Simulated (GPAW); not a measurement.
**Short convergence ladders for CuZn (P4mm, 2 atoms in the cell)**

```
CELL_PARAMETERS angstrom
      2.94115     0.00000     0.00000
      0.00000     2.94115     0.00000
      0.00000     0.00000     2.94115
ATOMIC_POSITIONS crystal
  Zn 0.50000 0.50000 0.51700
  Cu 0.00000 0.00000 0.00000
```

Base method: PBE, GPAW PAW datasets PBE (gpaw-data 1.0.1) (plane waves; GPAW 25.7.0).

Base settings: mode = pw; ecut = 850 eV; xc = PBE; kpts = 5 5 5; mesh shift (steps) = 0 0 0; occupations.name = methfessel-paxton; occupations.width = 0.1 eV; occupations.order = 0; nbands = -10; symmetry.symmorphic = false.

The count of work is k-points × plane waves × bands × iterations; it is no time. 

**The k-point mesh at a smearing width of 0.02 eV**

In this ladder: occupations.width = 0.02 eV.

Only quantities that move along the ladder and can be compared are tabulated.

```tsv
kpts	free energy less the last step's (meV/atom)	pressure (GPa)	largest difference of a force vector from the last step's (eV/Å)	count of work / last
4 4 4	-23.32	2.19	0.016	0.018
5 5 5	-2.98	3.78	0.009	0.017
6 6 6	42.58	3.91	0.008	0.040
7 7 7	-8.04	2.97	0.003	0.044
8 8 8	-4.79	3.45	0.006	0.075
10 10 10	2.92	3.15	0.012	0.14
12 12 12	1.70	3.19	0.002	0.21
18 18 18	-0.38	3.19	0.002	0.51
22 22 22	0.00	3.13	0.000	1.0
```

Coarsest kpts that holds the free energy within 1 meV/atom of the last step, with all finer ones: 18 18 18; the step before is off by 1.7 meV/atom.

Coarsest kpts that holds the forces within 0.01 eV/Å of the last step, with all finer ones: 12 12 12, at 0.21 of the last step's count of work; the step before is off by 0.012 eV/Å.

Coarsest kpts that holds the pressure within 0.2 GPa of the last step, with all finer ones: 10 10 10, at 0.14 of the last step's count of work; the step before is off by 0.33 GPa.

**The width of Gaussian smearing**

In this ladder: kpts = 8 8 8.

Narrow widths need finer meshes than wide ones, so the last steps can hold mesh noise.

Only quantities that move along the ladder and can be compared are tabulated; pressure and forces are left out, as mesh noise rules them at narrow widths.

| occupations.width | free energy less the last step's (meV/atom) | energy extrapolated to zero width less the last step's (meV/atom) |
|---|---|---|
| 1 eV | -58.85 | -0.74 |
| 0.5 eV | -15.53 | -1.67 |
| 0.3 eV | -5.87 | -0.54 |
| 0.2 eV | -2.30 | 0.14 |
| 0.1 eV | 0.00 | 0.00 |

Widest occupations.width that holds the energy extrapolated to zero width within 1 meV/atom of the last step, with all finer ones: 0.3 eV; the step before is off by 1.7 meV/atom.

State of the free energy at the end of the ladder: still drifting one way, by 5.9 meV/atom over the last two steps, so the last step is no safe reference.

The extrapolation to zero width removes most of the smearing's effect on the energy.

**The SCF threshold**

Moved along: convergence.density, convergence.eigenstates.

The mesh stays at the base's, so the ladder's end is converged at best in this setting alone.

Only quantities that move along the ladder and can be compared are tabulated.

```tsv
convergence.energy	largest difference of a force vector from the last step's (eV/Å)	count of work / last
0.004 eV/electron	0.009	0.20
0.0004 eV/electron	0.009	0.22
4e-05 eV/electron	0.009	0.22
4e-06 eV/electron	0.001	0.29
4e-07 eV/electron	0.000	0.46
4e-09 eV/electron	0.000	0.83
4e-12 eV/electron	0.000	1.0
```

Coarsest convergence.energy that holds the forces within 0.005 eV/Å of the last step, with all finer ones: 4e-06 eV/electron, at 0.29 of the last step's count of work; the step before is off by 0.009 eV/Å.

On the base run: the starting cell has typed, rounded lattice constants, without a prior relaxation at this level. Its lattice was rescaled by up to half a per cent. One atom was moved a little off its site on purpose. Spin polarisation is off. In the base run, with a pressure of about 4 GPa the cell is away from its equilibrium volume at this level. Without a gap this mesh is coarse (it stands for a supercell whose shortest vector is 15 Å).

Left out of this page: 1 run of the series outside the window shown, repeating another row's setting, or not comparable; 1 run of the series failed or unconverged.
